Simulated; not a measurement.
Base system: LaP in the CsCl type structure (space group Pm-3m, No. 221; a hypothetical phase, not in the database extracts checked; relaxed with 0.1 eV smearing).

```yaml
crystal:
  lattice:
    - [3.64094, 0.00000, 0.00000]
    - [0.00000, 3.64094, 0.00000]
    - [0.00000, 0.00000, 3.64094]
  atoms:
    - { symbol: La, position: [0.00000, 0.00000, 0.00000] }
    - { symbol: P, position: [0.50000, 0.50000, 0.50000] }
```

Cartesian axes are those of the cell as printed.

All numbers come from PBE/PAW, no spin-orbit coupling.

Before the change:

| Quantity | Result |
|---|---|
| Pressure | 0.0 GPa |
| Shortest interatomic distance | 3.153 Å |
| Band gap | zero |

One thing is altered: strain tensor (xx, yy, zz, yz, xz, xy) = (−1.27, +0.38, +0.04, +0.78, −0.33, +0.92) %, atoms relaxed at fixed cell.

Task: Estimate the effect on the pressure.

Result: The pressure (mean of the normal stresses, compression positive) goes from zero to 0.7 GPa.

Task: What happens to the shortest interatomic distance?

Result: The shortest interatomic distance decreases by 0.051 Å (3.153 Å → 3.102 Å).

Task: How does this affect the energy relative to the base?

Result: The energy grows by 0.8 meV/atom.

Task: How does this affect the band gap?

Result: The band gap stays zero.

No phonon test of stability was made, but the shear stresses in the strained cell drive it to shear further: the cubic base is held by its symmetry and is unstable to shear, which lowers the energy cost of this strain. The final runs are not spin-polarised.
